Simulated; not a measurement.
A periodic model of amorphous Si$_{100}$:

```
CELL_PARAMETERS angstrom
     12.59842    -0.00944     0.17557
     -0.00944    12.85969    -0.18760
      0.17557    -0.18760    12.62711
ATOMIC_POSITIONS crystal
  Si 0.79862 0.06723 0.68332
  Si 0.35346 0.20400 0.35532
  Si 0.07841 0.95269 0.46607
  Si 0.10660 0.55550 0.90272
  Si 0.28705 0.04650 0.27827
  Si 0.11501 0.09585 0.02565
  Si 0.12095 0.43528 0.07052
  Si 0.27398 0.45288 0.64615
  Si 0.81707 0.88791 0.06928
  Si 0.52872 0.67623 0.23810
  Si 0.27791 0.47370 0.16854
  Si 0.90194 0.01200 0.52512
  Si 0.85777 0.00566 0.93377
  Si 0.32116 0.74150 0.87613
  Si 0.56612 0.47554 0.02194
  Si 0.87688 0.49579 0.48290
  Si 0.42544 0.28482 0.76834
  Si 0.50599 0.70320 0.86776
  Si 0.26833 0.46295 0.84870
  Si 0.33751 0.90851 0.39065
  Si 0.58714 0.66401 0.04292
  Si 0.64325 0.13856 0.61021
  Si 0.38942 0.46446 0.49193
  Si 0.56210 0.96871 0.17067
  Si 0.06942 0.27234 0.99878
  Si 0.23943 0.84991 0.00698
  Si 0.33652 0.86747 0.65725
  Si 0.82511 0.32399 0.51801
  Si 0.65904 0.37939 0.88197
  Si 0.95217 0.50662 0.79629
  Si 0.58096 0.87801 0.87211
  Si 0.11600 0.37645 0.40324
  Si 0.20164 0.28571 0.85909
  Si 0.23137 0.63983 0.25370
  Si 0.00035 0.06218 0.17553
  Si 0.65411 0.32350 0.59359
  Si 0.90346 0.74345 0.99582
  Si 0.54967 0.38009 0.45379
  Si 0.63653 0.85135 0.04482
  Si 0.36321 0.76991 0.25857
  Si 0.36532 0.26269 0.94845
  Si 0.26665 0.16549 0.52582
  Si 0.52752 0.13284 0.75689
  Si 0.10540 0.06726 0.32427
  Si 0.88293 0.30684 0.00049
  Si 0.97798 0.56367 0.62071
  Si 0.22931 0.99052 0.56793
  Si 0.08919 0.72323 0.00391
  Si 0.53037 0.58574 0.71632
  Si 0.47151 0.13276 0.02727
  Si 0.05519 0.82056 0.74368
  Si 0.59924 0.52469 0.33780
  Si 0.13888 0.98645 0.74545
  Si 0.67467 0.81738 0.64786
  Si 0.61730 0.06845 0.43815
  Si 0.50294 0.81569 0.57809
  Si 0.13476 0.50558 0.53781
  Si 0.76821 0.61188 0.98354
  Si 0.74946 0.92212 0.79148
  Si 0.81880 0.83910 0.53189
  Si 0.69686 0.10750 0.15093
  Si 0.94596 0.76871 0.29201
  Si 0.01545 0.07791 0.86369
  Si 0.95123 0.20052 0.57069
  Si 0.43508 0.63502 0.56910
  Si 0.53686 0.21761 0.36486
  Si 0.51920 0.91222 0.42479
  Si 0.81069 0.62758 0.79788
  Si 0.76902 0.15776 0.98788
  Si 0.72537 0.59677 0.45889
  Si 0.81654 0.30819 0.33076
  Si 0.29400 0.38262 0.33508
  Si 0.88517 0.79491 0.82049
  Si 0.38202 0.43853 0.00744
  Si 0.37040 0.92510 0.15373
  Si 0.96732 0.74647 0.59818
  Si 0.18948 0.65252 0.44068
  Si 0.65624 0.26891 0.23315
  Si 0.60975 0.20285 0.91019
  Si 0.45347 0.01462 0.87636
  Si 0.79525 0.02813 0.37262
  Si 0.91572 0.19485 0.75525
  Si 0.97988 0.51315 0.16535
  Si 0.69650 0.63571 0.64939
  Si 0.28960 0.93062 0.83877
  Si 0.55939 0.40768 0.73540
  Si 0.85316 0.14790 0.25061
  Si 0.62365 0.82674 0.29350
  Si 0.26604 0.70283 0.60504
  Si 0.88616 0.92769 0.23469
  Si 0.95789 0.43143 0.32508
  Si 0.84625 0.35582 0.82907
  Si 0.26669 0.27502 0.67727
  Si 0.77624 0.75180 0.37320
  Si 0.65858 0.43844 0.17689
  Si 0.17640 0.67923 0.77164
  Si 0.06394 0.67358 0.18022
  Si 0.82142 0.46647 0.08262
  Si 0.05511 0.77563 0.43627
  Si 0.10181 0.20477 0.45495
```

These are PBE, scalar-relativistic without spin-orbit coupling (plane waves to 420 eV, PAW) values and carry that method's errors. Neutral PBE cell, which sets geometry, pressure and energy: sampling: a 2×2×2 Γ-centred mesh; Fermi-Dirac width 0.05 eV; no spin polarisation.

The cell was made by melting and quenching with the CHGNet potential and then relaxed with DFT. The hot cell started wider than the set density and was brought back towards it in steps. It is the lowest in DFT energy of 4 quenches. It is a model cell: composition and starting density were chosen by hand, and all elements were melted together. No dispersion term was used. A short ab initio anneal came between quench and relaxation. Its density started from a set value of 2.23 and ended at 2.28 g/cm³. The quench (nominally 44 K/ps over its main leg) was far faster than any real one, so the model tends to hold more defects than a real film. One small periodic cell is one sample of the glass; other quenches scatter about these values. Volume and shape were free in the relaxation.

Task: Give the pressure, the energy against reference phases and the spacing of the highest filled and lowest empty levels.

Result: 
* **Pressure on a 2×2×2 Γ-centred mesh**: 0.02 GPa
* **Largest force and stress component on that mesh (the relaxation ran on one k-point at (1/4, 1/4, 1/4))**: 0.10 eV/Å and 0.1 GPa
* **Energy relative to silicon (lowest mix at this level among the phases computed, not always the ambient ones)**: 0.284 eV/atom
* **Gap on a 2×2×2 Γ-centred mesh (PBE)**: within the smearing (under twice its width)

Task: At PBE and the zone centre, how localised are the states just below and above the Fermi level (participation number: the atoms over which a state spreads)?

Result: The highest filled state is spread over 44.7 atoms' worth, largest on Si7, with weights by element (charge in smoothed Voronoi cells) Si 1.00. The lowest empty state is spread over 38.4 atoms' worth, largest on Si15, with weights by element (charge in smoothed Voronoi cells) Si 1.00.

The levels at the Fermi energy are partly filled. A closed spacing in one fast-quenched cell at PBE doesn't show the material to be a metal.

Neighbours within Si-Si 2.70 Å count as bonded.

A PBE run started with 1 μB on atoms that lack a bond or may hold spare charge kept moments, at no lower energy.
